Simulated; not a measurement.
For SiO2 (P4₁2₁2, No. 92), LDA (plane waves, PAW) gives:

| Item | Result |
|---|---|
| lattice parameter a | 4.944 Å |
| c axis length | 6.871 Å |
| formation enthalpy | -3.109 eV/atom |

**Question.** What does r²SCAN+rVV10 (PAW) give for the same quantities?

**Answer.** 
- lattice constant a: 4.896 Å (decreases by 1.0 %)
- lattice parameter c: 6.745 Å (falls by 1.8 %)
- formation enthalpy: -3.039 eV/atom (moves by +0.070 eV/atom)

Changes are worked out from the printed values.

Unless a cell is named, each level is at its own relaxed cell (LDA 14.00, r²SCAN+rVV10 13.48 Å³/atom).

The program's density-functional and Hartree–Fock values are scalar-relativistic unless marked +SOC, with PAW data made under PBE.
